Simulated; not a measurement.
Electronic density of states of amorphous silicon (Si₁₂₈), density 2.25 g/cm³, on a 2×2×2 Γ-centred mesh with a Gaussian width of 0.1 eV; energies count from the Fermi level. Cell and mesh are small, so fine structure isn't converged. Computed with PBE, scalar-relativistic without spin-orbit coupling (plane waves to 420 eV, PAW). Sampling: a 2×2×2 Γ-centred mesh; Fermi-Dirac width 0.05 eV; no spin polarisation. The levels at the Fermi energy are partly filled. A closed spacing in one fast-quenched cell at PBE doesn't show the material to be a metal.

Preparation: random packing, a CHGNet melt and quench, and a DFT relaxation. The hot cell started wider than the set density and was brought back towards it in steps. It is the lowest in DFT energy of 4 quenches. It is a model cell: composition and starting density were chosen by hand, and all elements were melted together. No dispersion term was used. Its density started from a set value of 2.26 and ended at 2.25 g/cm³. The simulated quench (nominally 60 K/ps over its main leg) is rapid and tends to freeze in more defects than a deposited or slowly cooled glass has. A cell of this size samples the disorder only roughly. Volume and shape were free in the relaxation. On a 2×2×2 Γ-centred mesh force components of up to 0.19 eV/Å stay, since the relaxation ran on the zone centre alone.

(E - EF (eV), states/(eV atom)): (-12.00, 0.09); (-11.90, 0.08); (-11.80, 0.10); (-11.70, 0.14); (-11.60, 0.17); (-11.50, 0.19); (-11.40, 0.15); (-11.30, 0.15); (-11.20, 0.17); (-11.10, 0.19); (-11.00, 0.19); (-10.90, 0.22); (-10.80, 0.27); (-10.70, 0.27); (-10.60, 0.22); (-10.50, 0.23); (-10.40, 0.25); (-10.30, 0.28); (-10.20, 0.29); (-10.10, 0.27); (-10.00, 0.26); (-9.90, 0.25); (-9.80, 0.25); (-9.70, 0.27); (-9.60, 0.26); (-9.50, 0.28); (-9.40, 0.31); (-9.30, 0.31); (-9.20, 0.31); (-9.10, 0.30); (-9.00, 0.29); (-8.90, 0.31); (-8.80, 0.29); (-8.70, 0.28); (-8.60, 0.27); (-8.50, 0.30); (-8.40, 0.31); (-8.30, 0.28); (-8.20, 0.25); (-8.10, 0.26); (-8.00, 0.29); (-7.90, 0.27); (-7.80, 0.24); (-7.70, 0.25); (-7.60, 0.26); (-7.50, 0.23); (-7.40, 0.24); (-7.30, 0.26); (-7.20, 0.25); (-7.10, 0.26); (-7.00, 0.28); (-6.90, 0.27); (-6.80, 0.27); (-6.70, 0.28); (-6.60, 0.26); (-6.50, 0.25); (-6.40, 0.26); (-6.30, 0.28); (-6.20, 0.28); (-6.10, 0.26); (-6.00, 0.25); (-5.90, 0.25); (-5.80, 0.25); (-5.70, 0.26); (-5.60, 0.27); (-5.50, 0.26); (-5.40, 0.28); (-5.30, 0.31); (-5.20, 0.32); (-5.10, 0.31); (-5.00, 0.31); (-4.90, 0.31); (-4.80, 0.31); (-4.70, 0.31); (-4.60, 0.30); (-4.50, 0.34); (-4.40, 0.36); (-4.30, 0.37); (-4.20, 0.41); (-4.10, 0.43); (-4.00, 0.43); (-3.90, 0.43); (-3.80, 0.46); (-3.70, 0.44); (-3.60, 0.47); (-3.50, 0.51); (-3.40, 0.51); (-3.30, 0.53); (-3.20, 0.54); (-3.10, 0.53); (-3.00, 0.53); (-2.90, 0.55); (-2.80, 0.57); (-2.70, 0.58); (-2.60, 0.58); (-2.50, 0.60); (-2.40, 0.60); (-2.30, 0.61); (-2.20, 0.62); (-2.10, 0.60); (-2.00, 0.60); (-1.90, 0.59); (-1.80, 0.58); (-1.70, 0.59); (-1.60, 0.58); (-1.50, 0.55); (-1.40, 0.54); (-1.30, 0.53); (-1.20, 0.51); (-1.10, 0.45); (-1.00, 0.41); (-0.90, 0.39); (-0.80, 0.33); (-0.70, 0.29); (-0.60, 0.28); (-0.50, 0.23); (-0.40, 0.15); (-0.30, 0.08); (-0.20, 0.09); (-0.10, 0.15); (0.00, 0.13); (0.10, 0.08); (0.20, 0.07); (0.30, 0.09); (0.40, 0.10); (0.50, 0.16); (0.60, 0.25); (0.70, 0.28); (0.80, 0.33); (0.90, 0.42); (1.00, 0.43); (1.10, 0.44); (1.20, 0.47); (1.30, 0.50); (1.40, 0.52); (1.50, 0.52)
